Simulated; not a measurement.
A structure of MoSe2 on MoSe2 (MoSe2 trigonal-prismatic (1H)) off equilibrium:

```yaml
crystal:
  lattice:
    - [11.83443, 0.00000, 0.00000]
    - [-5.91722, 10.24892, 0.00000]
    - [0.00000, 0.00000, 27.93000]
  atoms:
    - { symbol: Se, position: [0.17949, 0.05128, 0.32223] }
    - { symbol: Se, position: [0.25641, 0.35897, 0.32223] }
    - { symbol: Se, position: [0.33333, 0.66667, 0.32223] }
    - { symbol: Se, position: [0.41026, 0.97436, 0.32223] }
    - { symbol: Se, position: [0.48718, 0.28205, 0.32223] }
    - { symbol: Se, position: [0.56410, 0.58974, 0.32223] }
    - { symbol: Se, position: [0.64103, 0.89744, 0.32223] }
    - { symbol: Se, position: [0.71795, 0.20513, 0.32223] }
    - { symbol: Se, position: [0.79487, 0.51282, 0.32223] }
    - { symbol: Se, position: [0.87180, 0.82051, 0.32223] }
    - { symbol: Se, position: [0.94872, 0.12820, 0.32223] }
    - { symbol: Se, position: [0.02564, 0.43590, 0.32223] }
    - { symbol: Se, position: [0.10256, 0.74359, 0.32223] }
    - { symbol: Mo, position: [0.12821, 0.17949, 0.38203] }
    - { symbol: Mo, position: [0.20513, 0.48718, 0.38203] }
    - { symbol: Mo, position: [0.28205, 0.79487, 0.38203] }
    - { symbol: Mo, position: [0.35897, 0.10256, 0.38203] }
    - { symbol: Mo, position: [0.43590, 0.41026, 0.38203] }
    - { symbol: Mo, position: [0.51282, 0.71795, 0.38203] }
    - { symbol: Mo, position: [0.58974, 0.02564, 0.38203] }
    - { symbol: Mo, position: [0.66667, 0.33333, 0.38203] }
    - { symbol: Mo, position: [0.74359, 0.64103, 0.38203] }
    - { symbol: Mo, position: [0.82051, 0.94872, 0.38203] }
    - { symbol: Mo, position: [0.89744, 0.25641, 0.38203] }
    - { symbol: Mo, position: [0.97436, 0.56410, 0.38203] }
    - { symbol: Mo, position: [0.05128, 0.87180, 0.38203] }
    - { symbol: Se, position: [0.17949, 0.05128, 0.44182] }
    - { symbol: Se, position: [0.25641, 0.35897, 0.44182] }
    - { symbol: Se, position: [0.33333, 0.66667, 0.44182] }
    - { symbol: Se, position: [0.41026, 0.97436, 0.44182] }
    - { symbol: Se, position: [0.48718, 0.28205, 0.44182] }
    - { symbol: Se, position: [0.56410, 0.58974, 0.44182] }
    - { symbol: Se, position: [0.64103, 0.89744, 0.44182] }
    - { symbol: Se, position: [0.71795, 0.20513, 0.44182] }
    - { symbol: Se, position: [0.79487, 0.51282, 0.44182] }
    - { symbol: Se, position: [0.87180, 0.82051, 0.44182] }
    - { symbol: Se, position: [0.94872, 0.12820, 0.44182] }
    - { symbol: Se, position: [0.02564, 0.43590, 0.44182] }
    - { symbol: Se, position: [0.10256, 0.74359, 0.44182] }
    - { symbol: Se, position: [0.94872, 0.82051, 0.55818] }
    - { symbol: Se, position: [0.02564, 0.58974, 0.55818] }
    - { symbol: Se, position: [0.25641, 0.89744, 0.55818] }
    - { symbol: Se, position: [0.87180, 0.05128, 0.55818] }
    - { symbol: Se, position: [0.10256, 0.35897, 0.55818] }
    - { symbol: Se, position: [0.33333, 0.66667, 0.55818] }
    - { symbol: Se, position: [0.56410, 0.97436, 0.55818] }
    - { symbol: Se, position: [0.17949, 0.12820, 0.55818] }
    - { symbol: Se, position: [0.41026, 0.43590, 0.55818] }
    - { symbol: Se, position: [0.64103, 0.74359, 0.55818] }
    - { symbol: Se, position: [0.48718, 0.20513, 0.55818] }
    - { symbol: Se, position: [0.71795, 0.51282, 0.55818] }
    - { symbol: Se, position: [0.79487, 0.28205, 0.55818] }
    - { symbol: Mo, position: [0.89744, 0.64103, 0.61797] }
    - { symbol: Mo, position: [0.97436, 0.41026, 0.61797] }
    - { symbol: Mo, position: [0.20513, 0.71795, 0.61797] }
    - { symbol: Mo, position: [0.82051, 0.87180, 0.61797] }
    - { symbol: Mo, position: [0.05128, 0.17949, 0.61797] }
    - { symbol: Mo, position: [0.28205, 0.48718, 0.61797] }
    - { symbol: Mo, position: [0.51282, 0.79487, 0.61797] }
    - { symbol: Mo, position: [0.12821, 0.94872, 0.61797] }
    - { symbol: Mo, position: [0.35897, 0.25641, 0.61797] }
    - { symbol: Mo, position: [0.58974, 0.56410, 0.61797] }
    - { symbol: Mo, position: [0.43590, 0.02564, 0.61797] }
    - { symbol: Mo, position: [0.66667, 0.33333, 0.61797] }
    - { symbol: Mo, position: [0.74359, 0.10256, 0.61797] }
    - { symbol: Se, position: [0.94872, 0.82051, 0.67777] }
    - { symbol: Se, position: [0.02564, 0.58974, 0.67777] }
    - { symbol: Se, position: [0.25641, 0.89744, 0.67777] }
    - { symbol: Se, position: [0.87180, 0.05128, 0.67777] }
    - { symbol: Se, position: [0.10256, 0.35897, 0.67777] }
    - { symbol: Se, position: [0.33333, 0.66667, 0.67777] }
    - { symbol: Se, position: [0.56410, 0.97436, 0.67777] }
    - { symbol: Se, position: [0.17949, 0.12820, 0.67777] }
    - { symbol: Se, position: [0.41026, 0.43590, 0.67777] }
    - { symbol: Se, position: [0.64103, 0.74359, 0.67777] }
    - { symbol: Se, position: [0.48718, 0.20513, 0.67777] }
    - { symbol: Se, position: [0.71795, 0.51282, 0.67777] }
    - { symbol: Se, position: [0.79487, 0.28205, 0.67777] }
```

Computed with PBE+D3(BJ) (plane waves to 420 eV, PAW). Spin–orbit coupling is left out; the runs are not spin-polarised. Its k-point mesh 3×3×1, Fermi–Dirac width 0.01 eV. A dipole correction is on.

Question: What forces act on the atoms (eV/Å, in the order given)?

Answer: 
| atom | Fx | Fy | Fz |
|---|---|---|---|
| Se1 | 0.001 | -0.002 | -0.076 |
| Se2 | -0.003 | -0.001 | -0.071 |
| Se3 | 0.000 | 0.000 | -0.080 |
| Se4 | -0.002 | -0.001 | -0.072 |
| Se5 | 0.002 | 0.001 | -0.075 |
| Se6 | 0.000 | 0.002 | -0.072 |
| Se7 | 0.002 | -0.002 | -0.071 |
| Se8 | -0.002 | 0.001 | -0.075 |
| Se9 | 0.000 | -0.002 | -0.075 |
| Se10 | -0.002 | 0.000 | -0.076 |
| Se11 | 0.001 | 0.002 | -0.076 |
| Se12 | 0.002 | -0.001 | -0.072 |
| Se13 | 0.001 | 0.003 | -0.071 |
| Mo14 | 0.016 | 0.000 | 0.017 |
| Mo15 | -0.009 | -0.003 | 0.024 |
| Mo16 | 0.002 | 0.009 | 0.024 |
| Mo17 | -0.001 | 0.003 | 0.031 |
| Mo18 | -0.007 | 0.005 | -0.007 |
| Mo19 | 0.007 | -0.007 | 0.024 |
| Mo20 | -0.001 | -0.009 | -0.007 |
| Mo21 | 0.000 | 0.000 | 0.036 |
| Mo22 | 0.003 | -0.001 | 0.031 |
| Mo23 | -0.008 | 0.014 | 0.017 |
| Mo24 | -0.002 | -0.002 | 0.031 |
| Mo25 | 0.008 | 0.004 | -0.007 |
| Mo26 | -0.008 | -0.014 | 0.017 |
| Se27 | 0.042 | -0.086 | -0.034 |
| Se28 | 0.005 | -0.021 | 0.098 |
| Se29 | 0.000 | 0.000 | -0.224 |
| Se30 | 0.034 | 0.030 | 0.104 |
| Se31 | -0.073 | 0.095 | -0.035 |
| Se32 | 0.009 | -0.045 | 0.104 |
| Se33 | 0.016 | 0.015 | 0.098 |
| Se34 | -0.046 | -0.110 | -0.035 |
| Se35 | 0.118 | 0.015 | -0.035 |
| Se36 | -0.096 | 0.007 | -0.034 |
| Se37 | 0.054 | 0.080 | -0.034 |
| Se38 | -0.043 | 0.014 | 0.104 |
| Se39 | -0.021 | 0.006 | 0.098 |
| Se40 | 0.096 | 0.007 | 0.034 |
| Se41 | -0.009 | -0.045 | -0.104 |
| Se42 | -0.016 | 0.015 | -0.098 |
| Se43 | -0.042 | -0.086 | 0.034 |
| Se44 | -0.005 | -0.021 | -0.098 |
| Se45 | 0.000 | 0.000 | 0.224 |
| Se46 | -0.034 | 0.030 | -0.104 |
| Se47 | -0.054 | 0.080 | 0.034 |
| Se48 | 0.043 | 0.014 | -0.104 |
| Se49 | 0.021 | 0.006 | -0.098 |
| Se50 | 0.046 | -0.110 | 0.035 |
| Se51 | -0.118 | 0.015 | 0.035 |
| Se52 | 0.073 | 0.095 | 0.035 |
| Mo53 | -0.003 | -0.001 | -0.031 |
| Mo54 | 0.007 | 0.005 | 0.007 |
| Mo55 | -0.007 | -0.007 | -0.024 |
| Mo56 | 0.008 | -0.014 | -0.017 |
| Mo57 | -0.016 | 0.000 | -0.017 |
| Mo58 | 0.009 | -0.003 | -0.024 |
| Mo59 | -0.002 | 0.009 | -0.024 |
| Mo60 | 0.008 | 0.014 | -0.017 |
| Mo61 | 0.002 | -0.002 | -0.031 |
| Mo62 | -0.008 | 0.004 | 0.007 |
| Mo63 | 0.001 | -0.009 | 0.007 |
| Mo64 | 0.000 | 0.000 | -0.036 |
| Mo65 | 0.001 | 0.003 | -0.031 |
| Se66 | 0.002 | 0.000 | 0.076 |
| Se67 | 0.000 | 0.002 | 0.072 |
| Se68 | -0.002 | -0.002 | 0.071 |
| Se69 | -0.001 | -0.002 | 0.076 |
| Se70 | 0.003 | -0.001 | 0.071 |
| Se71 | 0.000 | 0.000 | 0.080 |
| Se72 | 0.002 | -0.001 | 0.072 |
| Se73 | -0.001 | 0.002 | 0.076 |
| Se74 | -0.002 | -0.001 | 0.072 |
| Se75 | -0.001 | 0.003 | 0.071 |
| Se76 | 0.002 | 0.001 | 0.075 |
| Se77 | 0.000 | -0.002 | 0.075 |
| Se78 | -0.002 | 0.001 | 0.075 |
